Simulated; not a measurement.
**HfO₂ (P4₂/nmc, No. 137; start mp-1018721; high-temperature phase): band gap by level of theory**

No measured value is used here.

```
level (code)         value (eV)  cell (Å³/atom)
-------------------  ----------  --------------
LDA               4.48           10.64
PBE               4.67           11.40
PBEsol            4.57           10.95
PBE-D3(BJ)        4.67           11.18
PBE-D4            4.68           11.21
```

Computed values are for a static lattice. Spin–orbit coupling is included only where a level's name says +SOC; with heavier elements it mostly lowers gaps and can invert bands.  LDA, PBE, PBEsol, PBE-D3(BJ), PBE-D4: the gap is read on the k mesh or supercell of the run alone and can be too large. LDA, PBE, PBEsol, PBE-D3(BJ), PBE-D4: the relaxation could not lower the start's symmetry, so the cell can be a saddle point above a distorted one. Each level is taken at its own relaxed cell. The program's density-functional and Hartree–Fock values are scalar-relativistic unless marked +SOC, with PAW data made under PBE.

A start named mp-… is a Materials Project structure, which can be a computed phase never made.

The program is a quantum-chemistry and plane-wave code.
